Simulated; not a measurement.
Consider the following.

```yaml
crystal:
  lattice:
    - [4.02258, 0.00000, 0.00000]
    - [0.00000, 4.02258, 0.00000]
    - [0.00000, 0.00000, 3.98637]
  atoms:
    - { symbol: K, position: [0.00000, 0.00000, 0.00000] }
    - { symbol: Nb, position: [0.50000, 0.50000, 0.50000] }
    - { symbol: O, position: [0.00000, 0.50000, 0.50000] }
    - { symbol: O, position: [0.50000, 0.50000, 0.00000] }
    - { symbol: O, position: [0.50000, 0.00000, 0.50000] }
```

No spin polarisation.

All numbers come from r2SCAN, PAW, 500 eV (without spin-orbit coupling). Settings: 8×8×8 k-points, 0.05 eV Fermi–Dirac smearing.

**Question.** What pressure (mean of the normal stresses, compression positive) does the calculation give?

**Answer.** -2.01 GPa.

**Question.** What smallest direct gap does the calculation give?

**Answer.** 2.60 eV.

**Question.** What is the computed space group?

**Answer.** P4/mmm (No. 123).

The cells carry an imposed strain or load. No phonon test of stability was made. The cell was made from KNbO3 in the cubic perovskite structure (space group Pm-3m, No. 221) by this change: biaxial strain +0.66 %, plane normal [001], relaxed out of plane. Many cubic perovskites are stable only at high temperature; tilts and polar distortions were not tested. This is not the structure that KNbO3 has at room temperature and ambient pressure.
